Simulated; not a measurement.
**MgO, carrier doping**

Take MgO in the rock salt structure (space group Fm-3m, No. 225; a = 4.2149 Å) as the base.

Carriers are added at fixed cell with a uniform background; the Fermi–Dirac width is that of 300 K.

The values are results of plane-wave PAW DFT at the PBEsol level (unnamed code 420 eV), scalar-relativistic without spin-orbit coupling, earlier PAW set, not measurements.

Notes on the quantities. Fermi level from band edge: Fermi level relative to the doped band's edge (positive inside the band; to 0.05 eV).

```json
[
 {"change": "undoped", "Fermi level from band edge": "–", "gap between the host's bands": "4.62 eV"},
 {"change": "electrons 1.0×10^21 cm⁻³", "Fermi level from band edge": "+0.85 eV", "gap between the host's bands": "4.60 eV"},
 {"change": "electrons 7.0×10^21 cm⁻³", "Fermi level from band edge": "+2.35 eV", "gap between the host's bands": "4.49 eV"},
 {"change": "electrons 1.0×10^22 cm⁻³", "Fermi level from band edge": "+2.75 eV", "gap between the host's bands": "4.43 eV"},
 {"change": "electrons 2.0×10^22 cm⁻³", "Fermi level from band edge": "+3.35 eV", "gap between the host's bands": "4.28 eV"},
 {"change": "holes 1.0×10^21 cm⁻³", "Fermi level from band edge": "+0.05 eV", "gap between the host's bands": "4.65 eV"},
 {"change": "holes 7.0×10^21 cm⁻³", "Fermi level from band edge": "+0.25 eV", "gap between the host's bands": "4.86 eV"},
 {"change": "holes 1.0×10^22 cm⁻³", "Fermi level from band edge": "+0.30 eV", "gap between the host's bands": "4.96 eV"},
 {"change": "holes 2.0×10^22 cm⁻³", "Fermi level from band edge": "+0.40 eV", "gap between the host's bands": "5.31 eV"}
]
```

Charged cell with a jellium background: band edges are those of the host's band count, energies are not comparable with the neutral cell, and many-body gap narrowing is missing. All runs are without spin polarisation, though dense holes in the narrow O 2p bands can turn magnetic, which would shift the Fermi level and gap of the hole-doped rows. Stability against distortions was not tested.
